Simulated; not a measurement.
(AlP)7/(ZnS)7 zinc blende (110) superlattice on ZnS, space group Pmm2.

The geometry comes from a PBE relaxation.

```xyz
28
Lattice="3.8493 0.0000 0.0000 0.0000 5.4433 0.0000 0.0000 0.0000 27.1867" Properties=species:S:1:pos:R:3 pbc="T T T"
Al     0.0000    -0.0408     0.0229
P      1.9246     1.3071    -0.0061
Al     1.9246     2.6225     1.9598
P      0.0000     4.0036     1.9452
Al     0.0000    -0.0928     3.9136
P      1.9246     1.2840     3.9223
Al     1.9246     2.6292     5.8797
P      0.0000     4.0065     5.8797
Al     0.0000    -0.0928     7.8459
P      1.9246     1.2840     7.8371
Al     1.9246     2.6225     9.7996
P      0.0000     4.0036     9.8143
Al     0.0000    -0.0408    11.7366
P      1.9246     1.3071    11.7655
Zn     1.9246     2.7165    13.6292
S      0.0000     4.1418    13.7001
Zn     0.0000     0.1018    15.6245
S      1.9246     1.4544    15.6331
Zn     1.9246     2.8146    17.5512
S      0.0000     4.1748    17.5440
Zn     0.0000     0.0918    19.4731
S      1.9246     1.4524    19.4731
Zn     1.9246     2.8146    21.3949
S      0.0000     4.1748    21.4021
Zn     0.0000     0.1018    23.3216
S      1.9246     1.4544    23.3130
Zn     1.9246     2.7165    25.3169
S      0.0000     4.1418    25.2461
```

Calculation: PBE with spin-orbit coupling (plane waves to 420 eV, PAW). PBE gaps are too small against experiment. Its k-point mesh 6×5×1, Fermi–Dirac width 0.01 eV.

Problem. List the levels next to the gap at Γ of this cell's own (folded) zone, from the top of the valence band (the table ends after a fixed count of bands, which can cut a degenerate set).

Solution. 
```
band  E − E_v (eV)
----  ------------
v8          -0.308
v7          -0.308
v6          -0.162
v5          -0.162
v4          -0.099
v3          -0.099
v2           0.000
v1           0.000
c1           1.779
c2           1.779
c3           1.863
c4           1.863
c5           2.293
c6           2.293
c7           2.575
c8           2.575
```
